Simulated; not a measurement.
Start from BP in the zinc blende structure (space group F-43m, No. 216; a = 4.548 Å). Axes: x, y, z lie along the cube axes.

Computed with an electronic-structure code, PBE, PAW, cutoff 420 eV, spin-orbit coupling left out.

Before the change:

The volume per atom is 11.76 Å³ and the pressure comes out as 0.01 GPa.

It is then changed as follows: compressive biaxial strain of 0.50 % in the plane normal to [001], as in epitaxy on a mismatched substrate; the out-of-plane cell vector and the atoms relax.

**Question.** How does this affect the volume per atom and pressure?

**Answer.** The volume per atom falls by 0.09 Å³, from 11.76 Å³ to 11.67 Å³; the pressure (mean of the normal stresses, compression positive) increases by 1.29 GPa (0.01 GPa → 1.30 GPa).

Stability against distortions was not tested.
